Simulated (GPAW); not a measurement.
Worked example: self-consistent single point of ZnS (P6_3mc, 8 atoms in the cell) in GPAW.

Method of the run: PBE, GPAW PAW datasets PBE (gpaw-data 1.0.1) (plane waves; GPAW).

The change in words: lattice scaled by 1.03. Reference geometry:
```yaml
crystal:
  lattice:
    - [3.80895, 0.00000, 0.00000]
    - [-1.90447, 3.29865, 0.00000]
    - [0.00000, 0.00000, 12.45260]
  atoms:
    - { symbol: Zn, position: [0.66667, 0.33333, 0.74993] }
    - { symbol: Zn, position: [0.33333, 0.66667, 0.24993] }
    - { symbol: Zn, position: [0.00000, 0.00000, 0.50000] }
    - { symbol: Zn, position: [0.00000, 0.00000, 0.00000] }
    - { symbol: S, position: [0.66667, 0.33333, 0.93773] }
    - { symbol: S, position: [0.33333, 0.66667, 0.43773] }
    - { symbol: S, position: [0.00000, 0.00000, 0.68734] }
    - { symbol: S, position: [0.00000, 0.00000, 0.18734] }
```

Reference input (self-consistent single point, DFT PBE, plane waves, GPAW PAW datasets PBE (gpaw-data 1.0.1)): mode = pw; ecut = 800 eV; xc = PBE; kpts = 5 5 2; mesh shift (steps) = 0.5 0.5 0.5; occupations.name = methfessel-paxton; occupations.width = 0.01 eV; occupations.order = 0; nbands = -8; convergence.forces = 0.001 eV/Å; convergence.bands = -6; symmetry.symmorphic = false. This run's input differs from it in these lines:

```diff
@@ -6,5 +6,5 @@
 atoms = Atoms(['Zn', 'Zn', 'Zn', 'Zn', 'S', 'S', 'S', 'S'],
-              cell=[[3.808950, 0.000000, 0.000000],
-                    [-1.904475, 3.298647, 0.000000],
-                    [0.000000, 0.000000, 12.452600]],
+              cell=[[3.923218, 0.000000, 0.000000],
+                    [-1.961609, 3.397606, 0.000000],
+                    [0.000000, 0.000000, 12.826178]],
               scaled_positions=[[0.666667, 0.333333, 0.749930],
```

Output, abridged:

```
     iter     time        total  log10-change:
                         energy   eigst   dens  force
iter:   1 --:--:--   -28.335144   +0.72
iter:   2 --:--:--   -28.542045   +0.25  -1.15
iter:   3 --:--:--   -27.686705   -0.72  -1.19
iter:   4 --:--:--   -27.629675   -1.09  -1.42
iter:   5 --:--:--   -27.653788   -1.76  -1.59
iter:   6 --:--:--   -27.637738c  -2.57  -2.57
iter:   7 --:--:--   -27.709542   -2.44  -2.68
iter:   8 --:--:--   -27.617671   -2.22  -2.40
iter:   9 --:--:--   -27.617512   -2.82  -3.01
iter:  10 --:--:--   -27.621830c  -3.19  -3.29
iter:  11 --:--:--   -27.622422c  -3.94  -3.07
   [... lines left out ...]
iter:  20 --:--:--   -27.617847c  -5.36  -3.73
iter:  21 --:--:--   -27.617826c  -5.47  -3.95
iter:  22 --:--:--   -27.617828c  -6.14  -4.02c
iter:  23 --:--:--   -27.617843c  -5.55  -4.10c
iter:  24 --:--:--   -27.617826c  -6.04  -4.25c
iter:  25 --:--:--   -27.617826c  -6.93  -4.71c
iter:  26 --:--:--   -27.617833c  -6.12  -4.77c
iter:  27 --:--:--   -27.617826c  -6.47  -4.46c
iter:  28 --:--:--   -27.617826c  -7.32  -4.97c
iter:  29 --:--:--   -27.617828c  -6.88  -5.08c
iter:  30 --:--:--   -27.617826c  -6.95  -4.75c
iter:  31 --:--:--   -27.617826c  -7.66c -5.18c
iter:  32 --:--:--   -27.617826c  -8.14c -5.26c -3.30c
Converged after 32 iterations.

Dipole moment: (0.000000, -0.000000, 6.702498) |e|*Ang

Energy contributions relative to reference atoms: (reference = -238875.786202)

Kinetic:        +28.986874
Potential:      -26.095431
External:        +0.000000
XC:             -30.891718
Entropy (-ST):   +0.000000
Local:           +0.382448
SIC:             +0.000000
--------------------------
Free energy:    -27.617826
Extrapolated:   -27.617826

Showing only first 2 kpts
 Kpt  Band  Eigenvalues  Occupancy
  0    34      2.72664    2.00000
  0    35      2.81223    2.00000
  0    36      5.50197    0.00000
  0    37      6.35380    0.00000

  1    34      2.58501    2.00000
  1    35      2.62817    2.00000
  1    36      6.07620    0.00000
  1    37      6.79671    0.00000

Fermi level: 3.72454

Gap: 2.690 eV
Transition (v -> c):
   [... lines left out ...]
  2 Zn    0.00000   -0.00000   -0.00384
  3 Zn   -0.00000    0.00000   -0.00384
  4 S     0.00000    0.00000   -0.00364
  5 S     0.00000   -0.00000   -0.00364
  6 S     0.00000   -0.00000    0.00308
  7 S     0.00000    0.00000    0.00308

Stress tensor:
     0.022184    -0.000000    -0.000000
    -0.000000     0.022184     0.000000
    -0.000000     0.000000     0.021762
Stress (GPa, Voigt): [ 3.5543  3.5543  3.4867  0.     -0.     -0.    ]
```

The run converged in 32 iterations. GPAW prints stress with tension positive. Against the reference run the free energy rises by 9.1 meV/atom, the pressure goes from 2.35 to -3.53 GPa, the largest force goes from 0.011 to 0.004 eV/Å and the gap on the mesh goes from 3.088 to 2.690 eV. The shifted mesh leaves out Γ, where ZnS has its direct gap, so both values lie well above the true PBE gaps of these cells.

The starting cell comes from a database of computed structures (which also holds hypothetical and non-ambient phases and stackings), without a prior relaxation at this level. For this run, on top of that: lattice scaled by 1.03.

Cost on one core of a shared machine: roughly 4 min.
